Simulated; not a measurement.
Start from C in the diamond structure (space group Fd-3m, No. 227; a = 3.572 Å). Axes: x, y, z lie along the cube axes.

Method: PBE (PAW; 420 eV plane waves; no spin-orbit coupling).

Strains are applied to the cell and any free atomic positions relax; under biaxial strain the out-of-plane vector relaxes too.

One change was made to it. Results:

The pressure (mean of the normal stresses, compression positive) goes from zero to 25.65 GPa; the smallest direct gap falls by 0.20 eV, from 5.58 eV to 5.38 eV.

### Question
Which of these changes matches the shifts?
A) biaxial strain −0.50 %, plane normal [001], relaxed out of plane
B) biaxial strain +0.50 %, plane normal [001], relaxed out of plane
C) biaxial strain +1.00 %, plane normal [001], relaxed out of plane
D) biaxial strain −3.00 %, plane normal [001], relaxed out of plane

### Answer
D, biaxial strain −3.00 %, plane normal [001], relaxed out of plane. For comparison, the pressure in the other runs: biaxial strain +0.50 %, plane normal [001], relaxed out of plane gives -3.75 GPa; biaxial strain −0.50 %, plane normal [001], relaxed out of plane gives 3.89 GPa; biaxial strain +1.00 %, plane normal [001], relaxed out of plane gives -7.35 GPa.

No phonon test of stability was made.
